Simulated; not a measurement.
Take a 12-atom supercell of Ba in the bcc (W type) structure (space group Im-3m, No. 229) at its relaxed geometry as the base.

```xyz
12
Lattice="-5.0687 5.0687 5.0687 5.0687 -5.0687 5.0687 7.6031 7.6031 -2.5344" Properties=species:S:1:pos:R:3 pbc="T T T"
Ba     0.0000     0.0000     0.0000
Ba    10.1375     5.0687     0.0000
Ba    -2.5344     2.5344     2.5344
Ba     0.0000     0.0000     5.0687
Ba     2.5344     2.5344     2.5344
Ba     5.0687     5.0687     0.0000
Ba     5.0687     0.0000     5.0687
Ba     7.6031     2.5344     2.5344
Ba     0.0000     5.0687     5.0687
Ba     2.5344     7.6031     2.5344
Ba     2.5344     2.5344     7.6031
Ba     5.0687     5.0687     5.0687
```

Calculations: r2SCAN/PAW, no SOC.

For the base:

```
Property   Result
--------  -------
Pressure  0.0 GPa
```

The change: one Li atom is added in an open site, starting 2.67 Å from the nearest host atom, atoms relaxed at fixed cell, starting from a slightly rattled geometry.

What happens to the final site of the added atom?

The final site of the added atom comes out as 8 Ba at 3.17–4.58 Å.

Predict the new largest displacement of a host atom from its site in the perfect cell.

The largest displacement of a host atom from its site in the perfect cell amounts to 0.79 Å.

What does the calculation give for the pressure after the change?

The pressure goes from zero to 0.4 GPa.

In so small a cell the defect repeats every few ångströms: this is an ordered compound, not a dilute defect. The defect cell is not spin-polarised.
